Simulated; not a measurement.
Band offsets of BeSe less BeS at a (110) junction, both in the zinc blende type on the lattice of BeSe, plain interfaces, from a 7/7 superlattice relaxed at PBE. Every level ran on that geometry; hybrids on coarser meshes.

Values marked by level come from PBE (plane waves to 420 eV, PAW); HSE06 (plane waves to 420 eV, PAW). Geometries and values that name no level are of the first. Scalar-relativistic, without spin–orbit coupling; PBE gaps are too small against experiment. Its k-point mesh 7×5×1, Fermi–Dirac width 0.01 eV. HSE06 ran on meshes of its own (6×4×6, 5×3×1); its edges and gaps are taken over the mesh and over extra points off it, mostly where PBE has its edges.

```
level                     valence offset (eV)  conduction offset (eV)  alignment
------------------------  -------------------  ----------------------  ---------
PBE                                     +0.50                   +0.24    type II
HSE06 edges, PBE line-up                  ___                     ___        ___
HSE06                                     ___                     ___          –
```

Question: What belongs in the gaps?

Answer: 
- HSE06 edges, PBE line-up, valence offset (eV): +0.58
- HSE06 edges, PBE line-up, conduction offset (eV): +0.20
- HSE06 edges, PBE line-up, alignment: type II
- HSE06, valence offset (eV): +0.60
- HSE06, conduction offset (eV): +0.23

Against the last row, PBE's valence offset differs by -0.10 eV and its conduction offset by +0.01 eV (PBE less that row).
